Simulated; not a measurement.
zinc blende InP, (001) cell, strained to GaAs (held in plane at the lattice of GaAs): strain -3.55 and -3.55 % in plane, +3.66 % along the normal after relaxing.

```yaml
crystal:
  lattice:
    - [4.06417, 0.00000, 0.00000]
    - [0.00000, 4.06417, 0.00000]
    - [0.00000, 0.00000, 6.17692]
  atoms:
    - { symbol: In, position: [0.00000, 0.00000, 0.00000] }
    - { symbol: P, position: [0.50000, 0.00000, 0.25000] }
    - { symbol: In, position: [0.50000, 0.50000, 0.50000] }
    - { symbol: P, position: [0.00000, 0.50000, 0.75000] }
```

Levels used, each named beside its values: PBE (plane waves to 420 eV, PAW); r2SCAN (plane waves to 500 eV, PAW); PBE with spin-orbit coupling (plane waves to 420 eV, PAW); HSE06 (plane waves to 420 eV, PAW); HSE06 with spin-orbit coupling (plane waves to 420 eV, PAW). Geometries and values that name no level are of the first. Values not marked SOC have no spin–orbit coupling; PBE gaps are too small against experiment. Its k-point mesh 8×8×5, Fermi–Dirac width 0.01 eV. HSE06 ran on meshes of its own (5×5×3, 4×4×3); its edges and gaps are taken over the mesh and over extra points off it, mostly where PBE has its edges.

All levels ran on one geometry.

| level | mesh | gap (eV) | valence edge over the mean potential (eV) | conduction edge (eV) |
|---|---|---|---|---|
| PBE | 8×8×5 | 0.49 | 3.66 | 4.15 |
| r2SCAN | 8×8×5 | 0.93 | 3.49 | 4.42 |
| HSE06 | 5×5×3 | [?] | [?] | [?] |
| PBE+SOC | 8×8×5 | 0.46 | 3.69 | 4.15 |
| HSE06+SOC | 4×4×3 | [?] | [?] | [?] |

Question: Some entries are withheld; supply them.

Answer: 
- HSE06, gap (eV): 1.25
- HSE06, valence edge over the mean potential (eV): 3.25
- HSE06, conduction edge (eV): 4.51
- HSE06+SOC, gap (eV): 1.24
- HSE06+SOC, valence edge over the mean potential (eV): 3.29
- HSE06+SOC, conduction edge (eV): 4.52
